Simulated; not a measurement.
H on the 1x1 (100) surface of rock-salt TiC (cut with top plane C + Ti), one in a 2x1 cell, energies for each (18.8 Å²). Energies are against ½ H2(g), without zero-point or thermal terms; each row is named by its start.

Host crystal: rock-salt TiC, a metal or without a clear band gap (PBE).

Computed with PBE (plane waves to 420 eV, PAW).

Set-up: 17 atoms, 6.6 Å thick at the start under the adsorbate (thin: gaps and levels are the slab's own); mesh 5x10x1; 0.1 eV smearing; dipole correction on; 8 atoms held, the rest relaxed; each run with such symmetry as its start has; no spin, no spin-orbit, no U, no dispersion correction.

A negative adsorption energy means that the adsorbate is more stable on the surface than in its reference. Starts that drift may end in the same place. Heights count from the host atoms within 0.3 Å of the top one.

```csv
starting site,E_ads (eV),height (Å),nearest host atom (Å),bonded to,Δ work function (eV),lateral drift (Å)
top C,-0.39,1.26,C 1.13,C,-1.38,0.0
top Ti,1.74,1.82,Ti 1.79,Ti,1.89,0.0
hollow C-C-Ti-Ti,0.67,?,C 1.69,2 Ti,-0.55,0.0
bridge C-Ti (span 2.2 Å),-0.39,1.26,C 1.13,C,-1.38,1.1
```

Question: Some entries are withheld; supply them.

Answer: 
- hollow C-C-Ti-Ti, height (Å): 0.84
